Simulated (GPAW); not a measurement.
# Short convergence ladders for a (110) slab of TiAl (cut from a parent of space group no. 123; 6 atoms in the cell)

```
CELL_PARAMETERS angstrom
      4.09035     0.00000     0.00000
      0.00000     4.02224     0.00000
      0.00000     0.00000    18.02232
ATOMIC_POSITIONS crystal
  Ti 0.00000 0.75000 0.38841
  Al 0.50000 0.25000 0.38841
  Ti 0.00000 0.25000 0.50000
  Al 0.50000 0.75000 0.50000
  Ti 0.00000 0.75000 0.61159
  Al 0.50000 0.25000 0.61159
```

Base method: PBE, GPAW PAW datasets PBE (gpaw-data 1.0.1) (plane waves; GPAW 25.7.0).

Base settings: mode = pw; ecut = 800 eV; xc = PBE; kpts = 4 4 1; mesh shift (steps) = 0 0 0; occupations.name = methfessel-paxton; occupations.width = 0.1 eV; occupations.order = 0; nbands = -12; convergence.density = 1e-05 e/electron.

The count of work is k-points × plane waves × bands × iterations; it is no time. Core times come from one kind of shared machine, to one figure; runs under 30 s give none.

**The vacuum**

The mesh stays at the base's, so the ladder's end is converged at best in this setting alone.

Only quantities that move along the ladder and can be compared are tabulated.

| vacuum between outermost atoms (Å) | free energy less the last step's (meV/atom) | largest difference of a force vector from the last step's (eV/Å) | count of work / last | core time / last (rough) |
|---|---|---|---|---|
| 3.0 | -272.26 | 0.389 | 0.17 | 0.2 |
| 5.0 | -3.10 | 0.164 | 0.27 | 0.4 |
| 14.0 | 0.00 | 0.002 | 0.51 | 0.4 |
| 30.0 | 0.00 | 0.000 | 1.0 | 1 |

Smallest vacuum between outermost atoms (Å) that holds the free energy within 5 meV/atom of the last step, with all finer ones: 5.0, at 0.27 of the last step's count of work and about 0.4 of the last step's time; the step before is off by 270 meV/atom.

Smallest vacuum between outermost atoms (Å) that holds the forces within 0.02 eV/Å of the last step, with all finer ones: 14.0, at about 0.4 of the last step's time; the step before is off by 0.16 eV/Å.

**The k-point mesh**

Only quantities that move along the ladder and can be compared are tabulated.

| kpts | free energy less the last step's (meV/atom) | largest difference of a force vector from the last step's (eV/Å) | count of work / last | core time / last (rough) |
|---|---|---|---|---|
| 2 2 1 | 70.06 | 0.241 | 0.27 | 0.3 |
| 4 4 1 | 5.74 | 0.052 | 0.41 | 0.3 |
| 4 5 1 | 4.91 | 0.017 | 0.39 | 0.3 |
| 8 8 1 | 0.00 | 0.000 | 1.0 | 1 |

Coarsest kpts that holds the forces within 0.02 eV/Å: not settled: the last two steps still differ by 0.017 eV/Å, over half the tolerance, so the ladder does not show it.

Coarsest kpts that holds the free energy within 2 meV/atom: not settled: the last two steps still differ by 4.9 meV/atom, over half the tolerance, so the ladder does not show it.

**The plane-wave cutoff**

The mesh stays at the base's, so the ladder's end is converged at best in this setting alone.

Only quantities that move along the ladder and can be compared are tabulated.

```csv
ecut,free energy less the last step's (meV/atom),count of work / last,core time / last (rough)
400 eV,50.08,0.12,0.09
560 eV,26.48,0.23,0.2
800 eV,3.48,0.35,0.2
1600 eV,0.00,1.0,1
```

Coarsest ecut that holds the free energy within 5 meV/atom: not settled: the last two steps still differ by 3.5 meV/atom, over half the tolerance, so the ladder does not show it.

On the base run: the starting cell has typed, rounded lattice constants, without a prior relaxation at this level. The slab is cut from that crystal, and its faces are unrelaxed. Its lattice was rescaled by up to half a per cent. Spin polarisation is off. Without a gap this mesh is coarse (it stands for a supercell whose shortest in-plane vector is 16 Å).
